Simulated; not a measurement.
We look at the formation energy of SiGe (R-3m) from the elements. Reaction: Si (diamond) + Ge (diamond) → SiGe (R-3m). The sign is products less reactants. The value is per atom of the solid.

SiGe (R-3m), 4 atoms in the cell; this is a structure built by hand that this text hasn't matched to a measured one, k-point mesh 10×10×10 on the run's own vectors.
```yaml
crystal:
  lattice:
    - [-1.98057, 3.43045, 0.00000]
    - [-3.96114, 0.00000, 0.00000]
    - [-1.98057, 1.14348, 6.47437]
  atoms:
    - { symbol: Si, position: [0.81410, 0.81410, 0.55769] }
    - { symbol: Si, position: [0.18590, 0.18590, 0.44231] }
    - { symbol: Ge, position: [0.31079, 0.31079, 0.06764] }
    - { symbol: Ge, position: [0.68921, 0.68921, 0.93236] }
```

Si (diamond, Fd-3m), 2 atoms in the cell, k-point mesh 10×10×10 on the run's own vectors. Conventional cell: a = 5.4700 Å, b = 5.4700 Å, c = 5.4700 Å, α = 90.00°, β = 90.00°, γ = 90.00°.

Ge (diamond, Fd-3m), 2 atoms in the cell, k-point mesh 10×10×10 on the run's own vectors. Conventional cell: a = b = c = 5.7599 Å, α = β = γ = 90.00°.

All numbers come from an electronic-structure code, plane waves with PAW, the program's default PAW set, cutoff 420 eV, 500 eV for r2SCAN. The structures are at rest with PBE; other levels are single points on them. HSE06 runs on coarser k-point meshes, mended by the PBE difference between the two meshes. Neutral cells; Fermi-Dirac smearing of at most 0.05 eV in the solids, energies taken to zero width. The lattices are those relaxed with PBE, so at other levels the solids can be strained, which adds to the spread. A dispersion term (D3(BJ), or D4 for r2SCAN) was computed beside these levels and is taken off wherever the name lacks it. No zero-point or thermal terms.

Problem. Estimate the value that HSE06 returns for this input.

Solution. 0.02 eV/atom, for Si (diamond) + Ge (diamond) → SiGe (R-3m).

Problem. What do the other levels give, and how wide is the spread?

Solution. 
```json
[
 {"Method": "r2SCAN", "value (eV/atom)": "0.01", "less HSE06": "-0.01"}
]
```

The levels span only 0.01 eV/atom, too little to tell them apart.
